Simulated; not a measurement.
ZnSe under load (space group F-43m), PBE with spin-orbit coupling, rigid bands. Condition of this run: hydrostatic pressure of 1.6 GPa (compression positive) (the target of the relaxation). Band gap 1.33 eV, N_c = 8.84e17 cm⁻³ and N_v = 2.44e19 cm⁻³ at 300 K, conductivity masses of 0.113 mₑ (electrons) and 0.647 mₑ (holes). Take k_BT = 0.02585 eV.

Find the intrinsic carrier density and the intrinsic Fermi level.

n_i = √(N_c N_v) exp(−E_g/2k_BT) = 4.64e18 × exp(−25.72) = 3.1e7 cm⁻³. The level lies (k_BT/2) ln(N_v/N_c) = 43 meV from mid-gap (positive towards the conduction band). Each 0.1 eV added to the gap lowers n_i by a factor of 6.9.

What thermal injection velocity √(2k_BT/πm) limits a ballistic channel?

1.60e7 cm/s for electrons and 6.69e6 cm/s for holes, a ratio of √(m_h/m_e) = 2.39, for dilute carriers.

A film of it is 5 nm thick. Estimate the confinement energies in an infinite well.

ħ²π²/(2m t²) = 0.376 eV·nm²/(m/mₑ × t²) gives 133 meV for electrons and 23.2 meV for holes, so the gap would widen to about 1.49 eV. Finite barriers and nonparabolic bands lower this, and with several valleys or bands the heaviest mass along the normal sets the lowest level, not this average.

Rigid bands with the computed gap; masses take one relaxation time for all states. Geometry: cell and atoms relaxed with PBEsol.
